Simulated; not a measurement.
# Lu: response to strain

Consider Lu in the hcp (Mg type) structure (space group P6_3/mmc, No. 194; relaxed with 0.1 eV smearing).

```yaml
crystal:
  lattice:
    - [3.44317, 0.00000, 0.00000]
    - [-1.72159, 2.98188, 0.00000]
    - [0.00000, 0.00000, 5.36685]
  atoms:
    - { symbol: Lu, position: [0.66667, 0.33333, 0.75000] }
    - { symbol: Lu, position: [0.33333, 0.66667, 0.25000] }
```

Cartesian axes are those of the cell as printed.

Strains are applied to the cell and any free atomic positions relax; under biaxial strain the out-of-plane vector relaxes too.

The values are results of PBEsol (plane waves to 420 eV, PAW, spin-orbit coupling left out), not measurements.

Notes on the quantities. in-plane stress: mean in-plane stress (compression positive).

```json
[
 {"change": "base", "in-plane stress": "–", "out-of-plane strain": "–", "shortest interatomic distance": "3.340 Å"},
 {"change": "biaxial strain −3.00 %, plane normal [001], relaxed out of plane", "in-plane stress": "+3.6 GPa", "out-of-plane strain": "+1.60 %", "shortest interatomic distance": "3.339 Å"},
 {"change": "biaxial strain −2.50 %, plane normal [001], relaxed out of plane", "in-plane stress": "+3.0 GPa", "out-of-plane strain": "+1.30 %", "shortest interatomic distance": "3.339 Å"},
 {"change": "biaxial strain −2.00 %, plane normal [001], relaxed out of plane", "in-plane stress": "+2.4 GPa", "out-of-plane strain": "+1.02 %", "shortest interatomic distance": "3.338 Å"},
 {"change": "biaxial strain −1.50 %, plane normal [001], relaxed out of plane", "in-plane stress": "[?]", "out-of-plane strain": "+0.75 %", "shortest interatomic distance": "3.338 Å"},
 {"change": "biaxial strain −0.50 %, plane normal [001], relaxed out of plane", "in-plane stress": "+0.6 GPa", "out-of-plane strain": "+0.25 %", "shortest interatomic distance": "3.339 Å"},
 {"change": "biaxial strain +0.50 %, plane normal [001], relaxed out of plane", "in-plane stress": "[?]", "out-of-plane strain": "-0.23 %", "shortest interatomic distance": "3.341 Å"},
 {"change": "biaxial strain +1.00 %, plane normal [001], relaxed out of plane", "in-plane stress": "-1.1 GPa", "out-of-plane strain": "-0.46 %", "shortest interatomic distance": "3.342 Å"},
 {"change": "biaxial strain +1.50 %, plane normal [001], relaxed out of plane", "in-plane stress": "-1.7 GPa", "out-of-plane strain": "-0.68 %", "shortest interatomic distance": "3.343 Å"},
 {"change": "biaxial strain +2.00 %, plane normal [001], relaxed out of plane", "in-plane stress": "-2.2 GPa", "out-of-plane strain": "[?]", "shortest interatomic distance": "[?]"}
]
```

What belongs in the blanks?


- biaxial strain −1.50 %, plane normal [001], relaxed out of plane, in-plane stress: +1.8 GPa
- biaxial strain +0.50 %, plane normal [001], relaxed out of plane, in-plane stress: -0.6 GPa
- biaxial strain +2.00 %, plane normal [001], relaxed out of plane, out-of-plane strain: -0.89 %
- biaxial strain +2.00 %, plane normal [001], relaxed out of plane, shortest interatomic distance: 3.344 Å

Whether these cells are dynamically stable was not tested.

The program is a quantum-chemistry and plane-wave code.
